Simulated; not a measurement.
Data:

```yaml
crystal:
  lattice:
    - [4.55515, 0.00000, 0.00000]
    - [0.00000, 4.55515, 0.00000]
    - [2.27757, -2.27757, 3.20386]
  atoms:
    - { symbol: Te, position: [0.00000, 0.00000, 0.00000] }
    - { symbol: Sn, position: [0.50000, 0.50000, 0.00000] }
```

No spin polarisation.

All numbers come from PBE (plane waves to 420 eV, PAW, spin-orbit coupling left out), earlier PAW set. Settings: 13×13×13 k-points, 0.05 eV Fermi–Dirac smearing.

Problem. Estimate the gap character.

Solution. Direct at N.

Problem. What is the computed band gap?

Solution. 0.08 eV.

With Te present, leaving out spin-orbit coupling can change the band edges. The cells carry an imposed strain or load. No phonon test of stability was made. The cell was made from SnTe in the rock salt structure (space group Fm-3m, No. 225) by this change: biaxial strain +0.51 %, plane normal [001], relaxed out of plane. A zero or small gap of SnTe can be the functional's error rather than a property of the material.

The program is an electronic-structure code.
